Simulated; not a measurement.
Consider a periodic stack without vacuum, fcc Pt (0 0 1) on cubic LaAlO3 (0 0 1) (film strained to the substrate, faces as cut): substrate slab La4O10Al3, film Pt12, surface cells [[0, 1], [-1, 0]] and [[0, -1], [2, 1]], film strained by -4.0 and -4.0 %, faces LaO/LaO and Pt/Pt as cut (like faces can put a slab off its formula). Its start:

```xyz
29
Lattice="3.8123 0.0000 -0.0064 0.0000 3.8123 0.0113 0.2735 1.6659 28.0951" Properties=species:S:1:pos:R:3 pbc="T T T"
La     3.5058     3.8204     1.6639
O      1.8639     1.9227     1.6804
La     3.6953     3.8181     5.4777
Al     1.7727     1.9149     3.5600
O      3.6988     1.9147     3.5775
O      1.7958     3.8213     3.5775
O      1.8033     1.9087     5.4718
La     3.7006     3.8068     9.2986
Al     1.7995     1.9051     7.3803
O      3.7088     1.9049     7.3726
O      1.8055     3.8107     7.3826
O      1.8073     1.8974     9.2850
La     3.5429     3.7857    13.1090
Al     1.7866     1.8915    11.2007
O      3.7103     1.8945    11.1730
O      1.8097     3.7984    11.1836
O      1.8685     1.8839    13.0720
Pt     1.3850     1.6939    18.1409
Pt     3.2900     3.5995    18.1421
Pt     3.3080     1.7059    15.9942
Pt     1.3900     3.6157    16.0017
Pt     1.3846     1.6728    22.4846
Pt     3.2911     3.5791    22.4851
Pt     3.2864     1.6812    20.3077
Pt     1.3804     3.5870    20.3189
Pt     1.4119     1.6607    26.8082
Pt     3.3296     3.5661    26.8049
Pt     3.3029     1.6659    24.6522
Pt     1.3979     3.5722    24.6588
```

The start was prepared with a machine-learned potential, and the result is one local minimum, with the in-plane cell held and forces under 0.04 eV/Å; the film can end far from its bulk form.

Calculation: PBE (plane waves to 420 eV, PAW). Spin–orbit coupling is left out; the runs are not spin-polarised; PBE gaps are too small against experiment. Its k-point mesh 8×8×1, Fermi–Dirac width 0.05 eV.

Question: Predict the relaxed interface.

Answer: 
| Property | Result |
|---|---|
| interface area | 14.5 Å² |
| period | 27.74 Å |
| gaps between the outermost planes at the two interfaces | 2.89 and 2.92 Å |
| La–Pt contacts across the interfaces within 1.22 times the sum of covalent radii | 8, mean 3.52 Å |
